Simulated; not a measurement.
## Cu3N: pressure series

The reference is Cu₃N (space group Pm-3m, No. 221; a = 3.787 Å).

Cell and atoms are relaxed at each pressure.

The values are results of r2SCAN (PAW, scalar-relativistic without spin-orbit coupling), not measurements.

Notes on the quantities. enthalpy: H = E + PV relative to the base's energy.

| case | lattice parameter a | enthalpy |
|---|---|---|
| base | 3.787 Å | – |
| pressure −2 GPa | 3.807 Å | -0.17 eV/atom |
| pressure −1 GPa | (withheld) | -0.09 eV/atom |
| pressure 0.9 GPa | 3.779 Å | +0.08 eV/atom |
| pressure 9 GPa | 3.712 Å | +0.74 eV/atom |
| pressure 15 GPa | (withheld) | +1.21 eV/atom |
| pressure 22.5 GPa | 3.627 Å | +1.78 eV/atom |
| pressure 30 GPa | 3.590 Å | +2.33 eV/atom |

Problem. Some entries are withheld; estimate them.

Solution. 
- pressure −1 GPa, lattice parameter a: 3.797 Å
- pressure 15 GPa, lattice parameter a: 3.671 Å

A case with no gap was solved on a k-mesh chosen for an insulator, which is coarse for it. Load acts through the strain it causes; cell and atoms are relaxed under it. Stability against distortions was not tested. No other phases were tried under pressure. All final runs are without spin polarisation.
